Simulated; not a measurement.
## (Sb,As): As₇Sb

A 16-atom cell of (Sb,As) started in the arsenic (A7) type structure, site fractions Sb 0.125, As 0.875, short-range order -0.14 in the first shell of the mixed sites (0 is random, a negative value favours unlike neighbours), space group P1 at the end.

Calculation: PBE+D3(BJ) (plane waves to 420 eV, PAW). Scalar-relativistic, without spin–orbit coupling; with elements this heavy it can move edges by tenths of an eV. Its k-point mesh 5×4×4, Fermi–Dirac width 0.05 eV.

```
Item                                                                                                                                                                                                    Value
---------------------------  --------------------------------------------------------------------------------------------------------------------------------------------------------------------------------
volume per atom                                                                                                                                                                                      22.01 Å³
As–As bonds                                                                                                                                                      2.550 Å on average, from 2.520 to 2.561 (18)
As–Sb bonds                                                                                                                                                      three short bonds per Sb within its layer, from 2.684 Å, and three longer contacts per Sb to the next layer, up to 3.085 Å
check of the structure type  not passed: over a tenth of the atoms count other neighbours than the ideal type within 1.2 times their shortest bond (scaled by covalent radii), so no mixing enthalpy is given; the layers with three short bonds per atom remain, and the count for Sb takes in its contacts to the next layer
```

```yaml
crystal:
  lattice:
    - [-7.70195, -0.00210, -0.00093]
    - [3.84915, -6.67510, 0.00235]
    - [3.85249, 2.22433, 6.84773]
  atoms:
    - { symbol: As, position: [0.72924, 0.62366, 0.35232] }
    - { symbol: As, position: [0.74432, 0.11303, 0.35720] }
    - { symbol: As, position: [0.24432, 0.61303, 0.35720] }
    - { symbol: As, position: [0.22924, 0.12366, 0.35232] }
    - { symbol: As, position: [0.72328, 0.61247, 0.83539] }
    - { symbol: As, position: [0.72711, 0.11263, 0.83919] }
    - { symbol: As, position: [0.22711, 0.61263, 0.83919] }
    - { symbol: As, position: [0.22328, 0.11247, 0.83539] }
    - { symbol: Sb, position: [0.26417, 0.88212, 0.14679] }
    - { symbol: As, position: [0.27441, 0.38762, 0.16235] }
    - { symbol: As, position: [0.77441, 0.88762, 0.16235] }
    - { symbol: Sb, position: [0.76417, 0.38212, 0.14679] }
    - { symbol: As, position: [0.27037, 0.88426, 0.65498] }
    - { symbol: As, position: [0.26711, 0.38420, 0.65178] }
    - { symbol: As, position: [0.76711, 0.88420, 0.65178] }
    - { symbol: As, position: [0.77037, 0.38426, 0.65498] }
```
